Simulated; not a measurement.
## BGe2P (model structure, started from the BC2N type, R3m, No. 160, 4 atoms in the cell)

Computed with HSE06 (PAW).

Settings: plane-wave cutoff 460 eV, 8×8×8 k mesh, Fermi–Dirac smearing 0.05 eV, scalar-relativistic PAW data made under PBE.

Cell (relaxed with PBEsol):

BGe2P has the trigonal space group R3m, hexagonal axes (No. 160), Pearson symbol hR4. Conventional cell: a = 3.5840 Å, b = 3.5840 Å, c = 17.9772 Å, α = 90.00°, β = 90.00°, γ = 120.00°. B on 3a is coordinated by 1 P at 1.940 Å and 3 Ge at 2.122 Å (tetrahedral). P on 3a is surrounded by 1 B at 1.940 Å and 3 Ge at 2.344 Å (tetrahedral). Ge1 on 3a has 3 P at 2.344 Å and 1 Ge at 2.479 Å (tetrahedral). Ge2 on 3a is surrounded by 3 B at 2.122 Å and 1 Ge at 2.479 Å (tetrahedral). (Neighbours: up to the widest gap in distance over summed covalent radii, below 1.35, at either atom.)
(The calculation used a cell of 4 atoms; values per cell refer to that cell.)

| Item | Result |
|---|---|
| band gap | 0.03 eV (under three smearing widths, so not firm) |
| smallest direct gap on the k points sampled | 1.26 eV |

Note: PBE has no gap here, and a hybrid on a coarse mesh can open a false one; the relaxation could raise the start's symmetry but not lower it, so the cell can be a saddle point; cell and atoms aren't relaxed at this level (largest force component 0.24 eV/Å, pressure 0.6 GPa).

Spin–orbit coupling is not included; it can close the smallest gap of 0.03 eV.

The computed numbers hold no vibrational or temperature effects.

Computing time: roughly 11 core-minutes.

A model structure was made by putting elements into a prototype or built by hand; it is no filed structure, need not be a known phase, and can be a saddle point held by its symmetry.
